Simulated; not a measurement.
Consider this model of amorphous Zr$_{40}$O$_{80}$.

```xyz
120
Lattice="11.6168 0.0597 0.0500 0.0597 11.4907 -0.0168 0.0500 -0.0168 11.5151" Properties=species:S:1:pos:R:3 pbc="T T T"
Zr     3.5520     9.2242     7.5632
Zr     6.7538     3.5491    11.1675
Zr     1.6314     8.7516    11.0149
Zr     4.7197     0.5489     8.9637
Zr    10.9781     0.7183     6.9255
Zr     2.6213     8.1170     2.7507
Zr     6.7353     7.3383     3.1447
Zr     9.4897     5.3592     1.6527
Zr     7.4007     6.5918     9.7707
Zr     2.9619    11.0113     1.3103
Zr     5.1282     3.9489     8.0672
Zr     1.5350     4.2007     3.8464
Zr     9.6389     8.6155     0.9131
Zr     6.9585     9.5755     7.3845
Zr     4.9106     9.9434     4.6021
Zr     0.1717    10.6747     3.9714
Zr     2.4302     6.2140     8.8960
Zr     8.9089     6.8921     6.6239
Zr     9.0866     0.2719     1.5228
Zr    10.6962     5.8060     9.5657
Zr    11.1925     7.2895     3.7276
Zr     2.8869     0.8753     6.1422
Zr     6.1607     1.3741     2.3059
Zr     1.1167     3.6733     7.0797
Zr     6.4348     1.4381     5.9532
Zr     4.4815     4.1064     2.9227
Zr     8.6382    10.2322     4.4545
Zr     5.8884     9.7672     0.1972
Zr     3.4697     3.0284    11.3621
Zr     7.1639     4.4541     4.9151
Zr     8.9302     3.3398     7.7111
Zr    10.1200     3.6126     4.5856
Zr     1.2790     0.7302     9.6498
Zr     4.6878     6.6786     0.1755
Zr     7.9752     0.5303     9.5579
Zr    10.3782     9.3858     8.9649
Zr     4.3160     6.4900     5.5976
Zr     1.2530     5.6063     0.6773
Zr     9.9916     2.7184    10.9493
Zr     0.6195     1.9451     1.7280
O      3.7489     5.0563     1.2388
O      8.0764     2.6222     9.7440
O      0.0570     2.5830     3.6631
O      0.3777     1.9601    10.9698
O      9.2321     1.2157     7.9403
O      6.2031     8.0470    10.6208
O      9.5230     0.6422    10.8449
O      0.3517     4.6061     5.4437
O      8.3113     6.9912     1.9389
O      1.0311     1.7422     7.8265
O     10.7647     5.1928     3.3012
O      5.7997     5.5473     3.6129
O     10.3254    10.7395     5.7283
O      7.3253     7.6334     8.0434
O      3.0970     4.4465     7.8610
O      0.6365     5.3737     8.1942
O      8.9488     4.7400     6.0558
O      8.4719    10.0631     8.9023
O      0.9071     6.7285    10.4046
O      6.7692     9.1967     3.8091
O      2.2865     2.7738     5.6959
O     11.5949    10.9643     8.4886
O      8.9301     5.5329     8.4363
O      8.5838     4.0837     0.3279
O     10.4921    10.3287     1.2742
O      7.5416     0.1602     3.0632
O      3.1174     1.5009     9.9498
O     10.4622     3.6745     9.1760
O      5.4248     8.0013     1.6036
O      4.5516     1.9263     7.3096
O      9.1563     7.0062    10.7468
O      6.8581     3.1541     7.1295
O      6.5606     4.7816     9.2815
O      3.5428    10.0239     3.0625
O      0.9855     0.2688     5.4818
O      5.2059     2.9830     1.1649
O      2.6037     1.5584     0.9402
O     10.9272     7.0638     1.5276
O      2.9954    11.3112     8.0328
O     10.2067     2.0650     1.4566
O      4.2800     7.8361     4.0605
O      8.4770     4.2768     3.3116
O      3.1037     7.1531     7.0402
O      9.7900     8.8351     3.3823
O     10.9793     4.8704    11.5374
O     10.5289     7.0774     5.5157
O      1.6679    10.7950    10.9497
O      7.4387     1.6916     0.8384
O      1.6382     9.3553     1.4966
O      6.2154    11.4466    10.4224
O      1.1684     3.8921     1.7157
O      7.5767     6.5943     4.9780
O      8.4770     8.9268     6.1549
O      8.2279     2.3679     5.2561
O      6.3336     5.5078     0.1696
O      7.9373     9.8812     0.7825
O      5.5781     5.1679     6.4013
O      6.9775    10.9319     5.6788
O      5.1375     9.9649     8.5356
O      5.1086     2.8387     9.9839
O      5.0901    11.4143     1.5270
O      2.2557     4.4761    10.6871
O      9.9664     0.0840     3.4621
O      4.6640     0.5744     4.9893
O      3.9049     9.6601    11.4711
O      1.1803     0.2004     2.6030
O     10.4349     7.6134     8.2109
O      3.3103     5.1811     4.4788
O      6.5972     0.5001     7.9140
O      5.9116     2.8270     3.9625
O     11.0933     8.9761    10.7297
O      2.3717     8.4708     9.1162
O      1.4941     6.3204     2.9215
O      0.9987     8.7339     3.9789
O      2.9896     2.9180     3.1871
O      2.6519     7.2810     0.6816
O      4.2171     6.2650     9.7855
O      5.2997     8.6656     6.3153
O      3.2015    10.1405     5.7988
O     10.6698     2.7771     6.5149
```

Method: PBE, scalar-relativistic without spin-orbit coupling (plane waves to 420 eV, PAW).

Preparation: random packing, a CHGNet melt and quench, and a DFT relaxation. O atoms were pushed apart under 1.9 Å during the dynamics, to hinder bonds among them. The hot cell started wider than the set density and was brought back towards it in steps. It is the lowest in DFT energy of 4 quenches. It is a model cell: composition and starting density were chosen by hand, and all elements were melted together. No dispersion term was used. Its density started from a set value of 5.33 and ended at 5.33 g/cm³. The simulated quench (nominally 240 K/ps over its main leg) is rapid and tends to freeze in more defects than a deposited or slowly cooled glass has. One small periodic cell is one sample of the glass; other quenches scatter about these values. The volume was held where the preparation left it and the shape relaxed, at a PBE pressure of 0.1 GPa.

Bonds are counted up to Zr-Zr 3.41 Å, Zr-O 2.76 Å, O-O 1.58 Å. Two cations that share two anions don't count as bonded, nor two that share one unless they lie closer than Zr-Zr 3.32 Å.

Problem. Give the coordination numbers, mean bond lengths and angles.

Solution. 
- Mean coordination of Zr by anions: 6.50 (1 with 4, 2 with 5, 17 with 6, 16 with 7, 4 with 8)
- Mean coordination of O: 3.25 (4 with 2, 52 with 3, 24 with 4)
- Mean Zr-O bond: 2.174 Å (spread 0.146 Å, 260 counted)
- Bond angle at Zr: mean 102.1°, spread 29.5°
- Bond angle at O: mean 112.7°, spread 16.4°

Problem. List the pairs of like atoms that count as bonded by the rules above.

Solution. There are none by these rules.
